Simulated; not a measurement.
## WSi2: response to strain

The parent structure is WSi2 (space group I4/mmm, No. 139; a = 3.229 Å, c = 7.870 Å; relaxed with 0.1 eV smearing). Axes: x, y, z lie along a, b, c of the conventional cell.

Strains are applied to the cell and any free atomic positions relax; under biaxial strain the out-of-plane vector relaxes too.

Computed with PBE/PAW, without spin-orbit coupling.

Candidates:
(a) biaxial strain +1.50 %, plane normal [001], relaxed out of plane
(b) biaxial strain −0.50 %, plane normal [001], relaxed out of plane
(c) biaxial strain +1.00 %, plane normal [001], relaxed out of plane

Notes on the quantities. energy relative to the base: free energy F.

Problem. Order them by energy relative to the base, lowest first.

Solution. (b) biaxial strain −0.50 %, plane normal [001], relaxed out of plane (+1.1 meV/atom), (c) biaxial strain +1.00 %, plane normal [001], relaxed out of plane (+4.2 meV/atom), (a) biaxial strain +1.50 %, plane normal [001], relaxed out of plane (+9.3 meV/atom)

Stability against distortions was not tested. All final runs are without spin polarisation.
